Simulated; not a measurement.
Take Au in the fcc (Cu type) structure (space group Fm-3m, No. 225; relaxed with 0.1 eV smearing) as the base.

```
Au
1.0
    0.00000     2.06226     2.06226
    2.06226     0.00000     2.06226
    2.06226     2.06226     0.00000
Au
1
Direct
  0.00000   0.00000   0.00000
```

Cartesian axes are those of the cell as printed.

Calculations: r2SCAN/PAW, without spin-orbit coupling.

One thing is altered: a pure shear with ε_xy = ε_yx = 0.0171; the atoms relax in the strained cell.

Q: Predict the stress tensor and what it implies for the stiffness.

A: Stress of the strained cell less that of the base (GPa, compression positive):
```
    0.3    -0.8     0.0
   -0.8     0.3     0.0
    0.0     0.0     0.0
```

Then −Δσ/γ with γ = 2ε = 0.0342 gives secant stiffness values (nonlinear terms included at this strain): C66 ≈ 25 GPa.

No phonon test of stability was made.
